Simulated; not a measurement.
Take BN in the h-BN type structure (space group P6_3/mmc, No. 194; a = 2.500 Å, c = 6.413 Å; layered, stacked along the Cartesian z axis) as the base.

Modification: hydrostatic tension (pressure −1 GPa).

Levels (PAW, earlier PAW set): PBEsol-D3(BJ) (420 eV, scalar-relativistic without spin-orbit coupling); r2SCAN (500 eV, scalar-relativistic without spin-orbit coupling).

The geometry is relaxed with PBEsol-D3(BJ).

| Property | Value |
|---|---|
| PBEsol-D3(BJ) width of the top valence band | 3.27 eV |
| PBEsol-D3(BJ) smallest direct gap | 4.59 eV |
| PBEsol-D3(BJ) band gap | 4.16 eV |

Question: How does going to r2SCAN change the width of the top valence band, smallest direct gap and band gap?

Answer: The width of the top valence band increases by 0.02 eV, from 3.27 eV to 3.29 eV; the smallest direct gap increases by 0.69 eV, from 4.59 eV to 5.28 eV; the band gap rises by 0.656 eV to 4.81 eV.

Single points use the geometry relaxed with PBEsol-D3(BJ). Their cutoffs differ, which shifts pressures a little. Load acts through the strain it causes; cell and atoms are relaxed under it. No phonon test of stability was made.
